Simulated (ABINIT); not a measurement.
ABINIT 10.0.3, DFT, PBE, plane waves, JTH v2.0 PBE PAW: SnTe, atoms displaced (from the phase in space group 225, mp-1883), 2 atoms. Basis and mesh were picked for this test and aren't claimed converged.

```json
{
  "cell": "4.51, 4.51, 4.51 Å; 60, 60, 60°",
  "distance_to_the_nearest_atom": "3.15 to 3.15 Å",
  "task": "scf",
  "ecut": "15 Ha",
  "pawecutdg": "30 Ha",
  "nband": "16",
  "k mesh (ngkpt)": "4×4×4",
  "shiftk": "0×0×0",
  "nstep": "100",
  "tolvrs": "1e-09",
  "occopt": "7",
  "tsmear": "0.002 Ha",
  "prtwf": "0",
  "prtden": "0",
  "paral_kgb": "1",
  "ranks over k-points and spins (np_spkpt)": "2",
  "ranks over bands (npband)": "1",
  "ranks over FFT planes (npfft)": "1",
  "bands a rank in one block (bandpp)": "16",
  "wfoptalg": "114",
  "nline": "4 (default)",
  "kptopt": "1 (default)",
  "k-points after symmetry": "36",
  "bands": "16",
  "symmetry_operations": "1"
}
```

Settings of this run: diemac = 12, npulayit = 7, iscf = 17, dielng = 1.07748, iprcel = 0, diemix = 0.2; 2 ranks.

```tsv
iteration	deltaE (Ha)	residm	nres2
1	-7.806E+01	1.436E-03	3.849E-01
2	9.870E-04	2.074E-05	2.360E-01
3	1.120E-03	2.150E-05	2.490E-02
4	-3.649E-05	1.339E-05	8.370E-04
5	-1.226E-05	5.787E-06	2.989E-04
6	-8.023E-06	7.114E-06	1.045E-04
7	-3.669E-06	1.212E-06	6.637E-05
8	-2.395E-06	3.659E-06	3.994E-05
9	-1.471E-06	6.589E-07	2.522E-05
10	-9.506E-07	1.751E-06	1.583E-05
11	-6.186E-07	1.405E-06	1.009E-05
12	-3.921E-07	4.316E-07	6.453E-06
13	-2.507E-07	1.097E-06	4.139E-06
14	-1.593E-07	2.788E-07	2.643E-06
15	-1.021E-07	2.112E-07	1.693E-06
16	-6.545E-08	1.547E-07	1.084E-06
17	-4.196E-08	5.389E-07	6.942E-07
18	-2.668E-08	2.946E-07	4.440E-07
19	-1.714E-08	6.229E-08	2.843E-07
20	-1.096E-08	1.924E-07	1.820E-07
21	-6.993E-09	5.477E-08	1.163E-07
22	-4.482E-09	8.902E-08	7.445E-08
23	-2.866E-09	5.164E-08	4.764E-08
24	-1.839E-09	7.648E-08	3.051E-08
25	-1.171E-09	3.673E-08	1.957E-08
26	-7.537E-10	3.020E-08	1.251E-08
27	-4.803E-10	5.814E-08	8.008E-09
28	-3.071E-10	1.253E-08	5.128E-09
29	-1.966E-10	2.241E-08	3.278E-09
30	-1.258E-10	3.113E-08	2.099E-09
31	-8.090E-11	1.708E-08	1.344E-09
32	-5.122E-11	4.264E-08	8.620E-10
```

It converged after 32 SCF iterations.

Problem. The cycle is slow. Which setting should be changed?

Solution. This is not unique; one that fits is diemix = 0.7 (default) (9 SCF iterations), all else kept. The first change moves the result by: energy under 0.001 meV/atom, forces (largest component) 0.0012 meV/Å, pressure under 0.001 GPa. Counts are of single runs.
